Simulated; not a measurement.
**Response to strain in PbSe**

The reference is PbSe in the rock salt structure (space group Fm-3m, No. 225; a = 6.178 Å). Axes: x, y, z lie along the cube axes.

Strains are applied to the cell and any free atomic positions relax.

All numbers come from r2SCAN (PAW, scalar-relativistic without spin-orbit coupling).

Candidates:
(a) uniaxial strain ε_zz = +3.00 %
(b) uniaxial strain ε_zz = +1.50 %
(c) uniaxial strain ε_zz = +0.50 %
(d) uniaxial strain ε_zz = +2.50 %
(e) uniaxial strain ε_zz = +2.00 %

Notes on the quantities. energy relative to the base: free energy F.

Question: Order them by energy relative to the base, lowest first.

Answer: (c) uniaxial strain ε_zz = +0.50 % (+0.3 meV/atom), (b) uniaxial strain ε_zz = +1.50 % (+2.5 meV/atom), (e) uniaxial strain ε_zz = +2.00 % (+4.3 meV/atom), (d) uniaxial strain ε_zz = +2.50 % (+6.6 meV/atom), (a) uniaxial strain ε_zz = +3.00 % (+9.3 meV/atom)

Whether these cells are dynamically stable was not tested.
